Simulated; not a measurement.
# Step by step: formation energy of BeBNO (P3m1) from the elements

Consider the formation energy of BeBNO (P3m1) from the elements. Reaction: B (R-3m) + Be (hcp) + 1/2 O2 (gas) + 1/2 N2 (gas) → BeBNO (P3m1). The sign is products less reactants. The value is per atom of the solid.

BeBNO (P3m1), 4 atoms in the cell; this is a structure built by hand that this text hasn't matched to a measured one. Conventional cell: a = 2.612 Å, b = 2.612 Å, c = 4.373 Å, α = 90.00°, β = 90.00°, γ = 120.00°.

Method: PAW, neutral cells at 0 K with nuclei at rest, on structures from PBE. The program runs with its default PAW set. Other levels take these structures. The lattices are those relaxed with PBE, so at other levels the solids can be strained, which adds to the spread. A D4 dispersion term was computed beside r2SCAN and is taken off here; LDA was run without one.

Total energies of the cells in eV, at zero smearing width. They compare only within one column; the weights balance every element.

| cell | atoms | weight | r2SCAN | LDA |
|---|---|---|---|---|
| BeBNO (P3m1) | 4 | +12 | -1208.78945 | -1172.71756 |
| B (R-3m) | 12 | −1 | -1878.64446 | -1797.20532 |
| Be (hcp) | 2 | −6 | -186.67522 | -176.45726 |
| O2 (gas) | 2 | −6 | -1131.96020 | -1104.69203 |
| N2 (gas) | 2 | −6 | -769.61785 | -747.14618 |

r2SCAN: 12 × (-1208.78945) − (-1878.64446) − 6 × (-186.67522) − 6 × (-1131.96020) − 6 × (-769.61785) = -97.309 eV; dividing by 48 atoms gives -2.03 eV/atom.

LDA: 12 × (-1172.71756) − (-1797.20532) − 6 × (-176.45726) − 6 × (-1104.69203) − 6 × (-747.14618) = -105.633 eV; dividing by 48 atoms gives -2.20 eV/atom.

What follows from the r2SCAN value: A formula unit of BeBNO has 4 atoms, so it forms with -2.0273 × 4 = -8.109 eV, or -782.4 kJ/mol at 96.485 kJ/mol per eV.
